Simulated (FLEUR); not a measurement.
FLEUR run on GeTe (R3m, 2 atoms in the cell): self-consistent single point.

Computed with LDA (Perdew-Zunger), all-electron FLAPW (FLEUR), scalar-relativistic valence.

```
CELL_PARAMETERS angstrom
      2.05428     1.18604     3.60839
     -2.05428     1.18604     3.60839
      0.00000    -2.37208     3.60839
ATOMIC_POSITIONS crystal
  Ge 0.99223 0.99223 0.99223
  Te 0.52878 0.52878 0.52878
```

Reference input (self-consistent single point, DFT, PBE, all-electron FLAPW (FLEUR), scalar-relativistic valence): Kmax = 4.1 1/bohr; GmaxXC = 12.3 1/bohr; xcFunctional = pbe; jspins = 1; l_soc = F; mode = hist; fermiSmearingEnergy = 0.0001 Htr; mesh (inpgen div1-3) = 10 10 10; inpgen gamma flag = true; Gmax = 12.3 1/bohr; numbands = 0; maxIterBroyd = 25. This run's input differs from it in these lines:

```diff
@@ -14,2 +14,3 @@
 &comp jspins=1 /
+&exco xctyp='pz' /
 &kpt div1=10 div2=10 div3=10 gamma=t /
@@ -26,3 +27,3 @@
       <coreElectrons ctail="T" frcor="F" kcrel="0" coretail_lmax="0"/>
-      <xcFunctional name="pbe" relativisticCorrections="F"/>
+      <xcFunctional name="pz" relativisticCorrections="F"/>
       <magnetism jspins="1"/>
```

Output, abridged:

```
 Iteration:     1   Distance:       3.61849441 me/bohr^3
 Iteration:     2   Distance:       3.40036061 me/bohr^3
 Iteration:     3   Distance:       1.15478968 me/bohr^3
 Iteration:     4   Distance:       0.33811163 me/bohr^3
 Iteration:     5   Distance:       0.27333083 me/bohr^3
   [... 6 lines left out ...]
 Iteration:    12   Distance:       0.00008833 me/bohr^3
 Iteration:    13   Distance:       0.00001407 me/bohr^3
 Iteration:    14   Distance:       0.00001131 me/bohr^3
 Iteration:    15   Distance:       0.00000336 me/bohr^3
 Reset of history
 Run finished successfully
 Stop message:
   Structural relaxation: new displacements generated

[file out, last iteration]
             iter=     16
[...]
          total density-effective poten   -1.4648131177E+04
          total charge density-energy d   -2.4727722146E+02
 Updated energy parameters for spin:           1
[...]
 fermi energy and band-weighting factors:

[...]
FERMIE:
          first approx. to ef    (T=0)  :   0.250027 htr   (energy of the highest occ. eigenvalue)
          number of occ. states  (T=0)  :       1740
          first approx. to seigv (T=0)  : -17.226644 htr
          sum of weights of occ. states :  15.000000
          sum of semicore charge        :   0.000000 e
FERHIS:  Fermi-Energy by histogram:
          bandgap                     :   0.017243 htr
   [... lines left out ...]
          charge neutrality (T=0)     :   0.000000    (zero if the highest occ. eigenvalue is "entirely" occupied)
 Direct bandgap for spin            1 :    2.5000380183038823E-002  Htr
 ---->    free energy=                     -8887.4871078751 htr
   [... lines left out ...]
      extrapolation for T->0
 ---->    total electron energy=           -8887.4871078751 htr
 ***** TOTAL FORCES ON ATOMS *****
 TOTAL FORCE FOR ATOM TYPE=  1  X=  0.000   Y=  0.000   Z= -0.159
                       FX_TOT= 0.000000 FY_TOT= 0.000000 FZ_TOT= 0.006894
 TOTAL FORCE FOR ATOM TYPE=  2  X=  0.000   Y=  0.000   Z= -9.640
                       FX_TOT= 0.000000 FY_TOT= 0.000000 FZ_TOT=-0.006905
```

The run converged in 15 iterations. FLEUR gives forces in its relaxation mode, with a further iteration, so its stop message speaks of a relaxation. Against the reference run the gap on the mesh hardly changes (0.466 to 0.469 eV).

The starting cell comes from a database of computed structures (which also holds hypothetical and non-ambient phases and stackings), without a prior relaxation at this level. Its lattice was rescaled by a random factor within 2.5 % of one. Spin-orbit coupling is off. Values depend on the basis (sphere radii, cutoffs, local orbitals), which need not be converged.

Cost on one core of a shared machine: roughly 5 min.
